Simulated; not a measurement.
Defect: Al vacancy in ZrAl3 (Pm-3m), neutral cell. All values below come from PBE, PAW (plane waves to 420 eV).

Cell of 32 host sites held at the relaxed PBE lattice; a 2×2×2 k-point mesh shifted by half a step; Fermi-Dirac width 0.10 eV, spin-restricted; finite-size errors left in. No zero-point or tunnelling terms. The host's phase is taken as given; its stability against other phases was not computed. Forms of the defect that were not tried may lie lower.

Barriers: single points on a 4×4×4 k-point mesh shifted by half a step at the bands' geometries (they differ from the bands' own by up to 0.23 eV, and are uncertain by about as much).

The step: one Al atom jumps into the vacancy from a nearby Al site. Atoms about the jump, Cartesian Å from the middle of the jump, before and after:

```tsv
atom	x0	y0	z0	x1	y1	z1
Al1	-0.98	0.98	0.00	0.98	-0.98	0.00
Al2	-0.98	-1.03	2.01	-1.03	-0.98	2.01
Al3	-0.98	-1.03	-2.00	-1.03	-0.98	-2.01
Zr4	1.03	1.03	-2.06	1.03	1.03	-2.06
Zr5	1.03	1.03	2.06	1.03	1.03	2.06
Al6	-0.98	-3.04	0.00	-1.03	-3.08	0.00
Al7	-3.08	-1.03	0.00	-3.03	-0.98	0.00
Al8	3.03	0.97	0.00	3.08	1.03	0.00
Al9	1.03	3.08	0.00	0.98	3.03	0.00
Zr10	1.03	-3.09	2.06	1.02	-3.08	2.05
Zr11	1.03	-3.09	-2.06	1.02	-3.08	-2.05
Zr12	-3.08	1.02	-2.05	-3.09	1.03	-2.06
Zr13	-3.08	1.02	2.05	-3.09	1.03	2.06
Al14	3.03	-1.03	-2.01	3.08	-1.02	-2.05
Al15	3.03	-1.03	2.01	3.08	-1.02	2.05
Al16	-1.01	3.08	2.05	-1.03	3.03	2.01
Al17	-1.01	3.08	-2.05	-1.03	3.03	-2.01
```

Problem. Give the saddle-point geometry and the barrier.

Solution. 
| atom | x | y | z |
|---|---|---|---|
| Al1 | -0.21 | -0.22 | -0.01 |
| Al2 | -1.03 | -1.04 | 2.26 |
| Al3 | -1.03 | -1.04 | -2.28 |
| Zr4 | 1.06 | 1.05 | -2.11 |
| Zr5 | 1.06 | 1.05 | 2.09 |
| Al6 | -1.00 | -2.97 | -0.01 |
| Al7 | -2.96 | -1.02 | -0.01 |
| Al8 | 3.06 | 1.01 | -0.01 |
| Al9 | 1.02 | 3.04 | -0.01 |
| Zr10 | 1.03 | -3.08 | 2.03 |
| Zr11 | 1.03 | -3.08 | -2.05 |
| Zr12 | -3.06 | 1.01 | -2.05 |
| Zr13 | -3.06 | 1.01 | 2.03 |
| Al14 | 3.06 | -1.02 | -1.99 |
| Al15 | 3.06 | -1.02 | 1.97 |
| Al16 | -1.01 | 3.04 | 1.97 |
| Al17 | -1.01 | 3.04 | -1.99 |
It lies 0.89 eV above the start and 0.89 eV above the end. The saddle point's order was not checked, and it lies on a symmetry element of the cell, where a band can be held.
